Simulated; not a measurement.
Starting geometry of a relaxation of a model of amorphous Al28O45B2, as a machine-learned potential (CHGNet) left it. It is a model cell: composition and starting density were chosen by hand, and all elements were melted together.

```
CELL_PARAMETERS angstrom
      9.38329     0.00000     0.00000
      0.00000     9.38329     0.00000
      0.00000     0.00000     9.38329
ATOMIC_POSITIONS crystal
  Al 0.95978 0.52443 0.51338
  Al 0.13638 0.00762 0.96098
  Al 0.91703 0.37053 0.23803
  Al 0.61662 0.00890 0.69453
  Al 0.76121 0.56831 0.74102
  Al 0.35300 0.18131 0.79087
  Al 0.36960 0.80553 0.84419
  Al 0.06169 0.06244 0.26196
  Al 0.04608 0.77708 0.71940
  Al 0.36393 0.48560 0.90720
  Al 0.10194 0.29409 0.75332
  Al 0.12752 0.04009 0.55993
  Al 0.43390 0.87391 0.49784
  Al 0.39056 0.00620 0.11993
  Al 0.69741 0.33634 0.98498
  Al 0.64297 0.27083 0.59467
  Al 0.45009 0.54285 0.60706
  Al 0.39692 0.68636 0.16851
  Al 0.14914 0.53840 0.18203
  Al 0.69530 0.54191 0.27714
  Al 0.69316 0.75596 0.48128
  Al 0.86820 0.07492 0.82029
  Al 0.86675 0.82674 0.18031
  Al 0.60265 0.06863 0.31066
  Al 0.21984 0.33956 0.40905
  Al 0.91815 0.58381 0.99292
  Al 0.13450 0.77796 0.39969
  Al 0.45779 0.35095 0.17263
  O  0.76827 0.74786 0.02233
  O  0.94744 0.97759 0.05318
  O  0.24896 0.68369 0.28710
  O  0.21593 0.16260 0.66413
  O  0.44824 0.90554 0.70058
  O  0.33393 0.41939 0.53173
  O  0.07147 0.45547 0.35821
  O  0.28888 0.57900 0.04768
  O  0.17754 0.84350 0.85042
  O  0.50791 0.37962 0.98315
  O  0.42817 0.82476 0.03606
  O  0.81298 0.65233 0.57733
  O  0.20097 0.01701 0.14674
  O  0.99984 0.89655 0.33295
  O  0.73174 0.93035 0.83400
  O  0.74251 0.40742 0.15230
  O  0.37633 0.61851 0.77306
  O  0.92600 0.18300 0.20564
  O  0.51276 0.54033 0.22849
  O  0.99657 0.39826 0.64704
  O  0.49807 0.16124 0.16815
  O  0.24403 0.90259 0.49620
  O  0.94363 0.65894 0.81902
  O  0.64014 0.70015 0.80999
  O  0.51604 0.17633 0.70869
  O  0.01646 0.43454 0.08209
  O  0.99063 0.95379 0.66398
  O  0.50843 0.69262 0.50153
  O  0.46048 0.92937 0.30316
  O  0.77401 0.16251 0.98715
  O  0.08057 0.67975 0.55244
  O  0.61798 0.45244 0.65039
  O  0.74816 0.00000 0.20154
  O  0.26211 0.34677 0.84217
  O  0.33048 0.06281 0.93210
  O  0.61271 0.21928 0.41998
  O  0.12695 0.16325 0.41044
  O  0.63765 0.93608 0.51175
  O  0.76743 0.14976 0.67953
  O  0.81925 0.45358 0.39183
  O  0.74113 0.72473 0.30149
  O  0.28175 0.36410 0.23111
  O  0.99601 0.68169 0.14473
  O  0.79733 0.45638 0.88790
  O  0.03644 0.15342 0.86896
  B  0.84052 0.08725 0.10844
  B  0.71311 0.79252 0.89450
```

All values below come from PBE, scalar-relativistic without spin-orbit coupling (plane waves to 420 eV, PAW). Sampling: the zone centre alone; Fermi-Dirac width 0.02 eV; no spin polarisation. The cell may change its volume and shape.

Neighbours within Al-Al 2.66 Å, Al-O 2.44 Å, Al-B 2.25 Å, O-O 1.58 Å, O-B 1.80 Å, B-B 1.97 Å count as bonded. Two cations that share two anions don't count as bonded, nor two that share one unless they lie closer than Al-Al 2.59 Å, Al-B 2.19 Å, B-B 1.80 Å.

Task: What does the relaxation do?

Result: The energy falls by 9 meV/atom in 19 steps, and the largest force component goes from 0.31 to 0.019 eV/Å. The run converged. The volume changes by -0.9 %, to 818.3 Å³ (the energy change holds a step of up to some meV/atom where a fresh plane-wave basis is taken at the new cell). Stress components of up to 0.0 GPa stay. Mean coordination at one set of cut-offs (metal atoms count anions alone where O, N, F or Cl are present): Al 4.54 to 4.64, O 2.98 to 3.04, B 3.50 to 3.50.

Task: Which 12 atoms move most, and how (Å, apart from the cell's own change and a common shift)?

Result: 
```json
[
 {"atom": "O64", "dx": "-0.24", "dy": "0.21", "dz": "-0.29"},
 {"atom": "O44", "dx": "0.25", "dy": "0.29", "dz": "-0.15"},
 {"atom": "Al28", "dx": "0.12", "dy": "-0.15", "dz": "0.33"},
 {"atom": "Al16", "dx": "-0.11", "dy": "0.09", "dz": "-0.18"},
 {"atom": "O63", "dx": "0.03", "dy": "-0.19", "dz": "-0.09"},
 {"atom": "O49", "dx": "0.02", "dy": "-0.13", "dz": "-0.15"},
 {"atom": "O57", "dx": "-0.11", "dy": "0.13", "dz": "0.10"},
 {"atom": "O47", "dx": "0.06", "dy": "-0.09", "dz": "0.16"},
 {"atom": "O53", "dx": "-0.05", "dy": "0.06", "dz": "-0.17"},
 {"atom": "O70", "dx": "0.10", "dy": "-0.07", "dz": "0.13"},
 {"atom": "O54", "dx": "0.15", "dy": "-0.09", "dz": "-0.05"},
 {"atom": "O67", "dx": "-0.07", "dy": "0.07", "dz": "-0.15"}
]
```
